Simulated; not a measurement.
The complex W vacancy + Zn on the W site in bcc W (the W site; W 2.76 Å away) and its isolated parts, neutral cells.

Computed with PBE, PAW (plane waves to 420 eV). Cell and caveats: 54-site cell; 4×4×4 shifted k-points; no spin–orbit coupling; not converged in cell size; the relaxation kept the symmetry of the starting site.

```
defect            charge  E_f, elements as references (eV)
----------------  ------  --------------------------------
W vacancy              0                              3.11
Zn on the W site       0                              0.94
```

Task: Is the neutral complex bound against its isolated parts, and by how much?

Result: The complex has E_f = 3.91 eV: 3.11 + 0.94 − (3.91) = 0.14 eV, a weak binding in this cell. Larger cells weren't run, so so small a value may change with cell size.
